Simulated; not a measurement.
Starting geometry of a relaxation of a model of amorphous Si120C72, as a machine-learned potential (CHGNet) left it. It is a model cell: composition and starting density were chosen by hand, and all elements were melted together.

```xyz
192
Lattice="13.5784 0.0000 0.0000 0.0000 13.5784 0.0000 0.0000 0.0000 13.5784" Properties=species:S:1:pos:R:3 pbc="T T T"
Si     9.4230     6.2604    10.7421
Si     7.3070     3.9570     9.5445
Si     7.1769     1.0607    10.1061
Si     5.2053     1.9639     8.0681
Si     1.3558     9.7988     1.4544
Si    12.8348    10.5505    12.6680
Si    13.3515    11.4549     1.9304
Si     2.2425     4.6013     1.5379
Si     0.8759     4.7186    13.0702
Si     4.1293     5.1546     5.5761
Si     5.6254    10.4051     1.5112
Si    10.8165    11.4232     9.7294
Si     0.8537     0.0240    12.5989
Si     1.4467    12.1624     4.4824
Si     1.1334     5.2543     5.5086
Si     6.8577    13.0439    12.5060
Si     9.2887     5.0259     0.5179
Si     9.5866     7.2722     2.5635
Si    13.3199     3.0414     8.9939
Si    12.6220     1.0674     4.5303
Si     6.7948     7.0856     0.6604
Si     7.3062     6.7441     4.9614
Si    10.8754     1.3769    12.4640
Si     1.3576     2.2403    12.8771
Si    13.1400     8.3820     6.4316
Si     8.6717     5.9547     7.8541
Si     3.0795     0.6127     6.5231
Si     8.2511     8.5369     9.0591
Si     8.8676     2.9680    11.9991
Si     5.3328     6.1797     3.7152
Si     8.0520     2.9217     3.3504
Si     2.8764    12.1252     1.2571
Si     3.9770     5.2143    13.4908
Si    10.2864     8.8993     6.7847
Si     8.0404    10.1340     5.6549
Si    11.7252     3.0587     7.0523
Si    12.7046     6.5591     4.1460
Si    12.0945    11.4683     6.3504
Si     8.0874    10.3648     0.0992
Si     7.8185     0.6659     7.1445
Si     4.3083     0.9163    10.9693
Si     9.1783    13.3498     9.6400
Si     1.8043     8.8910    12.7061
Si    13.3516     4.0010     1.6120
Si     5.3163     2.7484     2.3969
Si     1.5480     7.2545     2.6340
Si     2.5216     9.3282     9.1725
Si     0.9290    13.3843     1.3391
Si     9.9079    13.1909     2.0133
Si     7.9690     8.2359    12.6663
Si     4.4213     4.2078     9.7059
Si     9.6907     2.9117     1.4561
Si    12.3187     6.0683     1.8851
Si    12.1413    13.0515    12.1382
Si     1.0883     7.1208     8.7952
Si     6.9289     7.9790     7.1881
Si     3.6443     6.4723     2.0691
Si     2.5680    11.6758     8.0652
Si     5.0624    12.6594     8.8919
Si     7.8978     8.7264     1.8756
Si     3.3479     7.1725    11.9646
Si     3.2497     3.1731     4.6587
Si    11.5591     6.9517     8.6159
Si     2.2001    10.6241     6.0688
Si     2.2296     5.4665    10.5365
Si    10.0018     8.9265    10.5788
Si     4.0068    10.9759    10.3128
Si    11.5850     3.4653     3.9961
Si     5.7735     8.0583    11.7100
Si     0.6702    10.3651    10.0858
Si    10.3383    10.4640    12.9604
Si     6.2102     8.5412     3.4840
Si     5.9754     4.7078     6.8574
Si     7.3346     5.2769    12.1115
Si     7.9142    11.1961    10.9000
Si     5.2402    11.6249     6.4148
Si    11.4078    12.0086     0.7353
Si     7.9452    12.3699     4.8273
Si    10.5103    12.9426     7.1325
Si     9.8351     2.4849     9.1588
Si    11.3212     5.8664     6.0472
Si     2.5648     2.2866     1.2924
Si    10.8904     8.7322     3.7966
Si    12.9567     7.9032    11.0099
Si     7.5868    11.9106     1.7961
Si    10.5423     4.6127     8.2640
Si    10.9370     1.4493     2.8593
Si     2.2177     7.5629     5.2977
Si     9.7195     1.6424     5.0312
Si     3.5562     9.0656     3.9298
Si    12.4205    13.1102     9.7117
Si     4.6494     0.0225     0.6583
Si     0.4543     9.4955     4.2520
Si     5.9934     3.9637     0.5004
Si     5.7719     2.5254    12.2212
Si    10.3046    10.9757     4.0530
Si     5.5701    10.1380     8.5656
Si     0.4439     2.5360     3.3467
Si     8.1580    10.8881     7.8913
Si     2.5824    12.8736    11.1686
Si     2.8584     3.7386    11.9464
Si     7.3475     5.1041     2.8579
Si    10.9931     7.4472    13.2315
Si     5.1636    10.2301    12.1794
Si     3.1475     0.6169     3.2267
Si     4.9110     8.7412     5.8833
Si     1.7735     1.7138     9.0535
Si     9.7289     4.7611     4.6953
Si     2.8442     3.5758     7.4113
Si     0.7764     0.3396     6.0760
Si     0.9376     2.7859     6.3320
Si    11.2064     5.1102    11.5415
Si     1.1503    13.0879     9.2753
Si    12.2788     9.8773     8.9222
Si     4.5966    11.4986     3.9599
Si     5.2429     6.2827    10.3421
Si     5.5828     0.8532     4.9085
Si     3.9886     7.5054     8.7659
Si     4.5381     7.8791     0.3698
Si     6.8547     2.9984     5.5164
C      6.7844    11.1150    12.4060
C      5.9878    12.5695     4.8124
C      9.7990    10.7046    11.1652
C      1.5059     1.2672     2.4791
C      7.2848    10.1820     9.3773
C     10.2622     6.9978     7.1829
C     11.6066     0.5011     8.2910
C     11.5665     3.3135    11.4994
C      9.6952     9.4926     5.0972
C      4.2930     9.8583     0.2772
C      6.8253     8.6797     5.2881
C      7.2773     2.7174    11.0567
C      7.4126     5.2914     0.9741
C     13.2167     5.4172     6.7582
C      9.2375     1.7346    13.5588
C      9.2371     4.8803    12.1889
C     12.1399     2.7534    12.6827
C     13.2238     6.7352     7.5972
C     13.3798    11.2848     3.8493
C     11.9927     9.7015     7.0948
C      0.0532     5.9284    11.8174
C      3.2882     1.8955     7.8987
C      9.6172     7.7114    11.9684
C      6.4213     2.0916     3.7283
C      7.6555    13.3677     0.6040
C     10.5257     6.3724     1.1418
C      7.8703    13.0921    10.9251
C      8.9114    12.0427     3.2160
C      1.2530     9.0374     5.9970
C      7.2245     6.1409     6.7141
C      1.8987     9.0798     3.0694
C      0.3207     9.4318    11.6718
C      5.1800     8.4665     7.6888
C      9.0825     0.0684     5.9062
C     12.0651    11.5339     4.4989
C      8.0783     6.6636     9.5490
C      2.6716     6.0974     6.4567
C      3.0119    12.3069     3.2517
C      8.7049     6.0959     3.8041
C      1.0379     6.4644     4.2083
C      0.1197     7.2867     1.2674
C      8.6965     3.2174     5.1540
C     13.3109     3.1980    13.3925
C      6.2806     1.4978     6.5569
C      2.8083     4.8691     8.8025
C     12.3307     6.5398    12.1794
C      3.7279     1.3087     4.8870
C      5.3234     0.5978    12.5741
C      5.7553     3.7102     8.4928
C     11.4629     2.2022     5.4489
C      5.4589     0.7554     9.4729
C      8.7963     0.5404     0.7207
C      4.2259     2.8722    11.0903
C     11.6467     8.3988     9.7825
C      2.6895     6.2393     8.0047
C     10.9746     5.6109     9.7881
C      4.0037    12.7025     7.3323
C      9.5812    11.9456     8.4184
C     12.5467     8.3349     4.5371
C      8.8406     4.0262     8.4498
C      8.5083     1.2249     8.7670
C      2.8619    10.3668     0.3985
C      4.0067    10.3828     5.4790
C      0.6131     6.4110    10.5342
C      1.4118     3.5159     4.7021
C      5.0147     9.8937     3.1016
C      4.2165     1.4023     1.7884
C     13.3400     3.9510     7.3006
C     10.4028     2.4994    10.9892
C      0.6265     8.2642     0.4866
C      7.0660     5.7470    10.2708
C     11.6312     1.9169     8.4929
```

Method: PBE, scalar-relativistic without spin-orbit coupling (plane waves to 420 eV, PAW). Sampling: the zone centre alone; Fermi-Dirac width 0.05 eV; no spin polarisation. One k-point is coarse where levels lie close to the Fermi energy, as here: forces can move by some tenths of an eV/Å on a denser mesh. The cell may change its shape at fixed volume.

Cut-offs for bonds: Si-Si 2.64 Å, Si-C 2.26 Å, C-C 1.78 Å.

Problem. What does the relaxation do?

Solution. The energy falls by 101 meV/atom in 81 steps, and the largest force component goes from 2.66 to 0.021 eV/Å. The calculation finished and met its thresholds. Stress components of up to 4.0 GPa stay. Mean coordination at one set of cut-offs (metal atoms count anions alone where O, N, F or Cl are present): Si 4.34 to 4.40, C 3.93 to 3.94. A later run seeded with moments lost them.

Problem. Which 12 atoms move most, and how (Å, apart from the cell's own change and a common shift)?

Solution. 
```json
[
 {"atom": "Si112", "dx": "1.22", "dy": "-0.55", "dz": "-1.33"},
 {"atom": "Si6", "dx": "-0.21", "dy": "-1.67", "dz": "0.13"},
 {"atom": "Si65", "dx": "-0.38", "dy": "-1.14", "dz": "-0.36"},
 {"atom": "Si43", "dx": "-0.39", "dy": "-0.94", "dz": "-0.51"},
 {"atom": "Si100", "dx": "-0.42", "dy": "0.97", "dz": "-0.23"},
 {"atom": "C180", "dx": "0.17", "dy": "-0.09", "dz": "0.98"},
 {"atom": "Si9", "dx": "-0.15", "dy": "0.82", "dz": "0.41"},
 {"atom": "C184", "dx": "-0.13", "dy": "-0.85", "dz": "-0.05"},
 {"atom": "Si1", "dx": "0.08", "dy": "-0.74", "dz": "-0.23"},
 {"atom": "Si90", "dx": "-0.21", "dy": "-0.37", "dz": "-0.61"},
 {"atom": "C163", "dx": "-0.03", "dy": "0.68", "dz": "0.17"},
 {"atom": "Si99", "dx": "0.52", "dy": "-0.45", "dz": "0.03"}
]
```
